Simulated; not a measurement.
Consider Sb in the fcc (Cu type) structure (space group Fm-3m, No. 225; a = 4.7143 Å; relaxed with 0.1 eV smearing). Axes: x, y, z lie along the cube axes.

Computed with plane-wave PAW DFT at the PBEsol level (unnamed code 420 eV), without spin-orbit coupling.

Base values:

The shortest interatomic distance is 3.334 Å.

It is then changed as follows: the cell is stretched by 2.17 % along y with no lateral relaxation, atoms relaxed at fixed cell.

Question: Predict the new energy relative to the base.

Answer: The energy grows by 2.1 meV/atom.

Question: What does the calculation give for the stress after the change?

Answer: The stress (xx, yy, zz, yz, xz, xy; compression positive) comes out as (-1.5, -1.2, -1.5, 0.0, 0.0, 0.0) GPa.

The cells carry an imposed strain or load. Stability against distortions was not tested. This is not the structure that Sb has at room temperature and ambient pressure.
